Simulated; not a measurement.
Consider interstitial H in wurtzite AlN, charge state +1. Calculation: PBE, PAW (plane waves to 420 eV).

Settings: 72 host sites, the relaxed PBE lattice, the Γ point alone, smearing 0.01 eV, spin-restricted, no image-charge correction. Static, classical nuclei. The charge state is imposed; whether it is stable for some Fermi level was not computed. Sites that were not tried may lie lower. The start lies 0.15 eV above the lowest site run (PBE).

Barriers: single points on a 2×2×2 k-point mesh shifted by half a step along c at the bands' geometries (they differ from the bands' own by up to 0.05 eV, and are uncertain by about as much).

Relaxed starting cell (atoms counted from 1):

```
Al36HN36
1.0
    9.39076     0.00000     0.00000
   -4.69538     8.13264     0.00000
    0.00000     0.00000    10.03632
Al N H
36 36 1
Cartesian
  1.59800   1.02544   2.57842
  1.56013   0.91965   7.50120
 -0.01539   3.62595   2.49383
 -0.00687   3.61776   7.51286
 -1.55308   6.31408   2.49377
 -1.55481   6.31515   7.49186
  4.69948   0.91212   2.50277
  4.69317   0.90352   7.51539
  3.11801   3.61734   2.50112
  3.12005   3.61613   7.52282
  1.54384   6.32667   2.49385
  1.55518   6.32333   7.51285
  7.81775   0.90391   2.51109
  7.81872   0.90335   7.51997
  6.25151   3.60013   2.50272
  6.25578   3.61002   7.51541
  4.60272   6.22941   2.57853
  4.67538   6.31524   7.50120
 -0.02065   1.81980   5.02114
 -0.00213   1.81102  10.01178
 -1.58234   4.51834   4.99844
 -1.56983   4.50510  10.01282
 -3.14795   7.23501   5.03247
 -3.10180   7.20838   9.84163
  3.13789   1.81850   5.02914
  3.13175   1.80838  10.01739
  1.55214   4.52137   5.00693
  1.55942   4.51719  10.02229
 -0.01251   7.23736   4.99840
  0.00525   7.23314  10.01286
  6.25502   1.80613   5.01347
  6.25987   1.80333  10.02112
  4.68578   4.49943   5.02911
  4.69147   4.50987  10.01743
  3.10536   7.23422   5.02117
  3.12233   7.22261  10.01174
  1.56110   0.91360   4.45089
  1.56600   0.90197   9.42602
 -0.01544   3.62016   4.40890
 -0.00395   3.61196   9.43696
 -1.60146   6.34206   4.38882
 -1.54328   6.30850   9.41742
  4.68786   0.90879   4.41671
  4.69260   0.90206   9.43623
  3.11845   3.61706   4.41745
  3.12324   3.61432   9.44191
  1.54884   6.32953   4.40889
  1.56172   6.32375   9.43698
  7.82059   0.90227   4.42192
  7.82740   0.89837   9.44261
  6.24858   3.61197   4.41665
  6.25674   3.61123   9.43624
  4.68104   6.31740   4.45095
  4.69363   6.31909   9.42598
  0.00760   1.79999   1.91230
 -0.00972   1.81089   6.93139
 -1.59191   4.53615   1.90027
 -1.57258   4.51745   6.91450
 -3.23768   7.28683   1.86783
 -3.13590   7.22802   6.94907
  3.13989   1.81645   1.90834
  3.12976   1.81139   6.93519
  1.55271   4.52109   1.90770
  1.55711   4.51850   6.92593
 -0.03277   7.23672   1.90031
 -0.00685   7.22937   6.91445
  6.26429   1.80069   1.90661
  6.25674   1.80513   6.92991
  4.68859   4.49865   1.90835
  4.68786   4.51001   6.93510
  3.13685   7.21958   1.91228
  3.11860   7.22919   6.93143
  0.61725  -0.36136   1.50055
```
Cell charge +1.

End state 1 differs by these moves (Å; atoms that move under 0.08 Å are left out):

```json
[
 {"atom": "1", "element": "Al", "Δx": "-0.04", "Δy": "-0.12", "Δz": "-0.07"},
 {"atom": "13", "element": "Al", "Δx": "-0.04", "Δy": "0.12", "Δz": "0.07"},
 {"atom": "17", "element": "Al", "Δx": "0.17", "Δy": "0.00", "Δz": "0.00"},
 {"atom": "24", "element": "Al", "Δx": "-0.03", "Δy": "0.01", "Δz": "0.17"},
 {"atom": "36", "element": "Al", "Δx": "-0.03", "Δy": "-0.01", "Δz": "-0.17"},
 {"atom": "59", "element": "N", "Δx": "0.09", "Δy": "-0.07", "Δz": "0.04"},
 {"atom": "71", "element": "N", "Δx": "0.09", "Δy": "0.07", "Δz": "-0.04"},
 {"atom": "73", "element": "H", "Δx": "-1.25", "Δy": "0.00", "Δz": "0.00"}
]
```

**Question.** Predict the forward and backward barriers to end state 1 from PBE, PAW.

**Answer.** forward 0.72 eV, backward 0.72 eV; at the saddle point atom 73 has neighbours Al at 1.72; 2 N at 1.41 Å. The saddle point's order was not checked, and it lies on a symmetry element of the cell, where a band can be held.
